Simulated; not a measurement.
# CdS under a change: Li interstitial (started 2.57 Å from the nearest host atom)

The reference is a 16-atom supercell of CdS in the zinc blende structure (space group F-43m, No. 216; a = 5.9266 Å) at its relaxed geometry.

Now apply this change: one Li atom is added in an open site, starting 2.57 Å from the nearest host atom, atoms relaxed at fixed cell, starting from a slightly rattled geometry.

Computed with plane-wave PAW DFT at the PBE level (unnamed code 420 eV), no SOC. Settings: 4×4×4 k-points, 0.01 eV Fermi–Dirac smearing.

```json
{
 "pressure": "2.1 GPa (base 0.0 GPa)",
 "largest_displacement_of_a_host_atom_from_its_site_in_the_perfect_cell": "0.09 Å",
 "final_site_of_the_added_atom": "4 S at 2.50 Å (tetrahedral)"
}
```

Final structure:

```
CELL_PARAMETERS angstrom
      0.00000     5.92662     5.92662
      5.92662     0.00000     5.92662
      5.92662     5.92662     0.00000
ATOMIC_POSITIONS crystal
  S  0.37240 0.37127 0.37349
  S  0.37198 0.37139 0.88514
  S  0.37218 0.88317 0.37370
  S  0.37249 0.87523 0.87735
  S  0.88410 0.37118 0.37384
  S  0.87563 0.37192 0.87752
  S  0.87632 0.87509 0.37389
  S  0.87585 0.87512 0.87779
  Cd 0.00005 0.99966 0.00147
  Cd 0.99321 0.99218 0.50886
  Cd 0.99307 0.50613 0.99484
  Cd 0.99354 0.50607 0.50849
  Cd 0.50692 0.99242 0.99472
  Cd 0.50738 0.99234 0.50830
  Cd 0.50658 0.50626 0.99451
  Cd 0.50031 0.49948 0.50120
  Li 0.25030 0.24906 0.25159
```

Cost of the whole job for the changed cell (relaxation, final SCF and bands): roughly 40 core-minutes.

Other magnetic orders, which the real material may have, were not ruled out. In so small a cell the defect repeats every few ångströms: this is an ordered compound, not a dilute defect. The mesh was chosen for an insulator and is coarse for the gapless case. Seeded moments were not kept for Li interstitial (started 2.57 Å from the nearest host atom). The defect cell is spin-polarised and ends with 0.0 μB.
